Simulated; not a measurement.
A run: GeSe with a change (two layers a cell, second turned by 180° and not shifted, start Pnnm); PBE-D3(BJ) (plane waves to 420 eV, PAW, no spin-orbit coupling).

Input:

Input:
```yaml
crystal:
  lattice:
    - [4.2904565, 0, 0]
    - [0, 11.2449578099, 0]
    - [0, 0, 3.9513704332]
  atoms:
    - { symbol: Ge, position: [0.7043793764, 0.6353430469, 0.5] }
    - { symbol: Se, position: [0.2910724445, 0.6403531653, 0] }
    - { symbol: Se, position: [0.7910724445, 0.8596468347, 0.5] }
    - { symbol: Ge, position: [0.2043793764, 0.8646569531, 0] }
    - { symbol: Ge, position: [0.7956206236, 0.1353430469, 0] }
    - { symbol: Se, position: [0.2089275555, 0.1403531653, 0.5] }
    - { symbol: Se, position: [0.7089275555, 0.3596468347, 0] }
    - { symbol: Ge, position: [0.2956206236, 0.3646569531, 0.5] }
basis: { ecutwfc: 420, ecutrho_ratio: 4, xc_grid: 2, fft_grid_basis: typed }
kpoints: { mp_grid: { grid: [8, 3, 8] } }
hamiltonian:
  xc: pbe
  dispersion: d3bj
  pseudopotentials: { kind: paw }
scf: { occupations: { method: fermi_dirac, width: 0.05 }, convergence: { dr2_threshold: 0.0000000008 } }
output: { forces: true, stress: true }
checkpoint: { write: state.ck, write_every: 1000 }
```

Output (explanatory and most iteration lines left out):

```
Pseudopotential: Ge, paw, valence charge 14
Pseudopotential: Se, paw, valence charge 16
Crystal: 8 atoms, lattice volume = 190.638 Å³
Basis set: ecut = 420 eV, 3723 PW (Γ), exchange–correlation on 60×160×54 points (8 copies of the dense FFT grid, shifted against one another)
Bands: 68, of which v1, the nominal top of the filled ones, is band 60 counted from 1 (59 counted from 0)
Symmetry: 8 space group operations
Space group: Pnnm (ITA 58), of the structure as read, at distance tolerance 5.8e-5 Å
k-points: 50 of 192
Functional: x = pbe(κ = 0.804, μ = 0.2195149727645171), c = pbe(β = 0.06672455060314922)
SCF iter   1: F=—  HF=-39060.759555 eV  |F-HF|=—  |Δ(HF+E_count)|=         —  Δρ=1.60e-3  dr2=6.65e-3  ethr=1.77e-3  ⟨swp⟩=6.0  Hψ=11653  notcnv=0
SCF iter   2: F=—  HF=-39060.757190 eV  |F-HF|=—  |Δ(HF+E_count)|=   2.36e-3  Δρ=8.71e-4  dr2=1.79e-3  ethr=5.54e-6  ⟨swp⟩=2.0  Hψ=6746  notcnv=0  defer=3
SCF 1 converged in 9 iterations: F = -39060.757546 eV  dr2 = 2.93e-10
SCF converged after 9 iterations
Free energy (F): -39060.757546 eV
Internal energy: -39060.757274 eV  (E = F + TS)
E sigma→0 (E₀):  -39060.757410 eV
Entropy (-TS):   -0.000272 eV (-0.034 meV/atom)
Fermi energy:    8.457578 eV
  E_disp       = -2.817771  (pairwise vdW)
--- Forces (eV/Å), atoms counted from 1 ---
  atom   1  Ge    -0.00012479     0.00038731     0.00000000
  atom   2  Se    -0.00024545    -0.00163828     0.00000000
  atom   3  Se    -0.00024545     0.00163828     0.00000000
  atom   4  Ge    -0.00012479    -0.00038731     0.00000000
  atom   5  Ge     0.00012479     0.00038731     0.00000000
  atom   6  Se     0.00024545    -0.00163828     0.00000000
  atom   7  Se     0.00024545     0.00163828     0.00000000
  atom   8  Ge     0.00012479    -0.00038731     0.00000000
--- Stress (GPa, compression-positive) ---
        0.003031       0.000000      -0.000000
        0.000000       0.003609       0.000000
       -0.000000       0.000000       0.004569
  P = ⅓ Tr σ = 0.0037 GPa (0.037 kbar)
```

No phonon test of stability was made. The cell was made from GeSe in the GeS type structure (space group Pnma, No. 62; layered, stacked along x in its own cell, but along y in the input above) by this change: the layers are restacked (two layers a cell, second turned by 180° and not shifted, start Pnnm; a/√3 is a third of the long diagonal of a hexagonal layer's cell, and shifts in brackets are in units of the in-plane vectors) and relaxed. The program warned that a D3 coordination switch lies within reach, so dispersion energies are less smooth here.
